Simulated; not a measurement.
Surface energy of the (100) surface of bcc Li in its 1x1 cell, outermost plane spacing 1.72 Å in the ideal cut, worked from total energies, which count from the potentials' own zero.

Level of theory: r2SCAN, at the PBE geometry (plane waves to 500 eV, PAW).

Model: 7-atom slab, 10.3 Å thick at the start (thin: gaps and levels are the slab's own), 11x11x1 mesh, Fermi-Dirac 0.1 eV, dipole correction, single point; on the structure that PBE left under its start's symmetry; no spin, no spin-orbit, no U.

```tsv
quantity	value
slab, Li7	-1435.2475 eV
bulk cell, Li, on the slab's in-plane mesh	-205.1335 eV
area of one face	11.816 Å²
```

Problem. What surface energy follows, as the mean over the slab's two faces?

Solution. the slab holds N = 7 bulk cells, so E(slab) − N·E(bulk) = 0.687 eV. Divided by 2A = 23.63 Å² this is 29.1 meV/Å², and with 1 eV/Å² = 16.02 J/m², γ = 0.47 J/m².
